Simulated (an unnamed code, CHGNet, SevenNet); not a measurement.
# GeS2 (I-42d, No. 122, 6 atoms in the cell; start COD 1528803): properties by level of theory

```
level (code)     equilibrium lattice constant a (Å)  lattice parameter c (Å)
---------------  ----------------------------------  -----------------------
CHGNet 0.3.0                                  5.518                    9.450
SevenNet-0                                    5.767                    9.048
SevenNet-l3i5                                 5.758                    9.172
PBEsol (unnamed code)                               5.593                    9.003
```

Caveats: the relaxation could not lower the start's symmetry, so the cell can be a saddle point above a distorted one (CHGNet 0.3.0, SevenNet-0, SevenNet-l3i5). The unnamed code's density-functional and Hartree–Fock values are scalar-relativistic unless marked +SOC, with PAW data made under PBE.

Computed values are for the static lattice.

The unnamed code is an electronic-structure program.
